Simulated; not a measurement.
V_N in metastable TaN (P-6m2) (start: the N site; 96-site cell, 4×4×3 shifted sampling), charge 0. These are PBE, PAW (plane waves to 420 eV) values and carry that method's errors.

total energy of the defect cell: -494900.7765 eV
total energy of the perfect cell: -495289.3934 eV
μ(N) in N2 molecule in a box, atoms added −1: -384.0131 eV
Δμ(N), Ta-rich: -1.794 eV

Q: Work out the formation energy.

A: E_f = E(defect) − E(perfect) − Σ n μ = 388.617 − (385.807) = 2.81 eV.
